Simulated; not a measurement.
A 65-atom cell of N interstitial in rock-salt TaN, charge 0, off equilibrium (a step of a relaxation). Computed with PBE, PAW (plane waves to 420 eV). 4×4×4 shifted k-points, no spin polarisation. The relaxation began from host sites. No random moves were made, so the site's symmetry is held. Other starts of this defect can end lower.

```
65
Lattice="8.834 0.000 0.000 0.000 8.834 0.000 0.000 0.000 8.834" Properties=species:S:1:pos:R:3 pbc="T T T"
Ta     0.008     0.008     0.008
Ta    -0.146     2.205     2.205
Ta     2.205    -0.146     2.205
Ta     2.205     2.205    -0.146
N     -0.001    -0.001     2.216
N     -0.001     2.216    -0.001
N      2.216    -0.001    -0.001
N      1.982     1.982     1.982
Ta     0.002     0.002     4.428
Ta     0.002     2.197     6.623
Ta     2.197     0.002     6.623
Ta     2.201     2.201     4.425
N     -0.009    -0.009     6.635
N      0.108     2.224     4.402
N      2.224     0.108     4.402
N      2.224     2.224     6.518
Ta     0.002     4.428     0.002
Ta     0.002     6.623     2.197
Ta     2.201     4.425     2.201
Ta     2.197     6.623     0.002
N      0.108     4.402     2.224
N     -0.009     6.635    -0.009
N      2.224     4.402     0.108
N      2.224     6.518     2.224
Ta    -0.146     4.420     4.420
Ta     0.008     6.618     6.618
Ta     2.205     4.420     6.772
Ta     2.205     6.772     4.420
N     -0.001     4.410     6.626
N     -0.001     6.626     4.410
N      1.982     4.644     4.644
N      2.216     6.626     6.626
Ta     4.428     0.002     0.002
Ta     4.425     2.201     2.201
Ta     6.623     0.002     2.197
Ta     6.623     2.197     0.002
N      4.402     0.108     2.224
N      4.402     2.224     0.108
N      6.635    -0.009    -0.009
N      6.518     2.224     2.224
Ta     4.420    -0.146     4.420
Ta     4.420     2.205     6.772
Ta     6.618     0.008     6.618
Ta     6.772     2.205     4.420
N      4.410    -0.001     6.626
N      4.644     1.982     4.644
N      6.626    -0.001     4.410
N      6.626     2.216     6.626
Ta     4.420     4.420    -0.146
Ta     4.420     6.772     2.205
Ta     6.772     4.420     2.205
Ta     6.618     6.618     0.008
N      4.644     4.644     1.982
N      4.410     6.626    -0.001
N      6.626     4.410    -0.001
N      6.626     6.626     2.216
Ta     4.425     4.425     4.425
Ta     4.428     6.623     6.623
Ta     6.623     4.428     6.623
Ta     6.623     6.623     4.428
N      4.402     4.402     6.518
N      4.402     6.518     4.402
N      6.518     4.402     4.402
N      6.635     6.635     6.635
N      3.313     3.313     3.313
```

Which atoms (counted from 1) feel the largest forces, and how much energy is released by the end of this relaxation?


| atom | Fx | Fy | Fz | size (eV/Å) |
|---|---|---|---|---|
| Ta4 | 0.03 | 0.03 | 0.52 | 0.52 |
| Ta27 | 0.03 | -0.03 | -0.52 | 0.52 |
| Ta49 | -0.03 | -0.03 | 0.52 | 0.52 |
| Ta42 | -0.03 | 0.03 | -0.52 | 0.52 |
| Ta25 | 0.52 | -0.03 | -0.03 | 0.52 |
| Ta28 | 0.03 | -0.52 | -0.03 | 0.52 |
| Ta3 | 0.03 | 0.52 | 0.03 | 0.52 |
| Ta2 | 0.52 | 0.03 | 0.03 | 0.52 |
| Ta41 | -0.03 | 0.52 | -0.03 | 0.52 |
| Ta44 | -0.52 | 0.03 | -0.03 | 0.52 |
| Ta51 | -0.52 | -0.03 | 0.03 | 0.52 |
| Ta50 | -0.03 | -0.52 | 0.03 | 0.52 |
Relaxation lowers the energy by 1.94 eV.
